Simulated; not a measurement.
The starting structures come from a database of crystals and need not be the phases stable at ambient conditions.

 Where the default PAW files enter, the runs use the earlier of the program's two default sets.

Input:

```
CELL_PARAMETERS angstrom
      4.61362     0.00000     0.00000
      0.00000     6.49047     0.00000
      0.00000     0.00000     4.61362
ATOMIC_POSITIONS crystal
  Mg 0.50000 0.50000 0.50000
  Cd 0.00000 0.00000 0.00000
  Te 0.50000 0.74455 0.00000
  Te 0.00000 0.25545 0.50000
```

Space group of this cell: P-4m2. The cell is taken as given; by PBEsol its mean pressure is -0.9 GPa.

Method: PBEsol (plane waves, PAW).

The complex bands are taken along the first printed vector; no spin-orbit coupling. Scaled by the factor s: all lengths (ions clamped). The meshes follow the cell: 8×6×8 and 8×6 across at s = 0.98, 8×6×8 and 8×6 across at s = 1.00, 6×6×6 and 6×6 across at s = 1.02.

```csv
s,mean pressure (GPa),band gap (eV)
0.98,1.6,?
1.00,-0.9,1.35
1.02,-2.7,1.15
```

Question: Take the slope of the band gap against ln s from the two given rows, extrapolate to s = 0.98, and say what the run there gives.

Answer: Slope = (1.15 − 1.35) / ln 1.02 = -10.1 eV. The line gives 1.35 + (-10.1) × ln 0.98 = 1.55 eV. The run gives 1.55 eV, as the line does.
